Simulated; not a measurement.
Terminations of the (100) surface of alpha tin, measured from the surface '1 pair of surface atoms bonded, H on every dangling bond'. Atoms come from or go to: Cl: ½ Cl2(g), F: ½ F2(g), H: ½ H2(g). ΔE is the energy of forming the row's surface from that one (negative: more stable at these reservoirs); the vacuum level's shift is aligned on the shared bottom. No zero-point or thermal terms. These are constructed structures in small cells; real faces may alloy, dewet or reconstruct in larger ones, and not all known structures of the face are among them. Slabs of about 16 Å with all that they carry, Fermi-Dirac smearing of 0.025 eV. Bottom of the slabs: built like the top, H on every dangling bond, free. Relaxed from the named starts with such symmetry as they have, on meshes of like density; energies extrapolated to zero smearing; no spin-orbit coupling, no U. Spin-polarised runs, if any, are marked in brackets, and their order is one that fits the cell; the others ran without spin. Where a second, spin-polarised start was run, the lower counts. A dash marks a value that is undefined for that row (no clear gap, or no work function of a gapped slab) or was not read reliably on its mesh.

All values below come from PBE (plane waves to 420 eV, PAW).

```csv
surface,atoms added per 1x1,ΔE per 1x1 (eV),shift of the vacuum level (eV)
"1 pair of surface atoms bonded, no caps",-1 H,0.10,-0.44
"unpaired: 0 pairs of surface atoms bonded, H on every dangling bond",+1 H,(withheld),0.00
"1 pair of surface atoms bonded, H on 1 of 2 dangling bonds, none on a paired Sn at depth 0.0 Å [spin start, no net moment]",-0.5 H,(withheld),-0.12
"1 pair of surface atoms bonded, Cl on a paired Sn at depth 0.0 Å, H on the other 1 dangling bonds","+0.5 Cl, -0.5 H",-0.86,0.93
"1 pair of surface atoms bonded, Cl on every dangling bond","+1 Cl, -1 H",-1.67,1.54
"1 pair of surface atoms bonded, H on every dangling bond",none,0.00,0.00
"unpaired: 0 pairs of surface atoms bonded, no caps (1 Sn–Sn bonds formed; like top atoms buckled by 1.1 Å) [spin start, no net moment]",-1 H,0.10,-0.44
"unpaired: 0 pairs of surface atoms bonded, F on every dangling bond (like top atoms buckled by 2.1 Å)","+2 F, -1 H",-6.36,2.51
```

Fill in the missing entries.


- unpaired: 0 pairs of surface atoms bonded, H on every dangling bond, ΔE per 1x1 (eV): 0.29
- 1 pair of surface atoms bonded, H on 1 of 2 dangling bonds, none on a paired Sn at depth 0.0 Å [spin start, no net moment], ΔE per 1x1 (eV): 0.14
